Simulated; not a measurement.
O on the 1x1 (110) surface of CoAl (cut with top plane Al + Co), one in a 1x1 cell, energies for each (11.5 Å²). Energies are against ½ O2(g), without zero-point or thermal terms; each row is named by its start.

The numbers are results of PBE (plane waves to 420 eV, PAW), not measurements.

Question: Which site binds most strongly?
A. top Co
B. hollow Al-Al-Co
C. hollow Al-Co-Co
D. top Al

Answer: B, hollow Al-Al-Co. Adsorption energies: hollow Al-Al-Co -3.18 eV; hollow Al-Co-Co -2.52 eV; top Co -0.92 eV; top Al -0.51 eV.
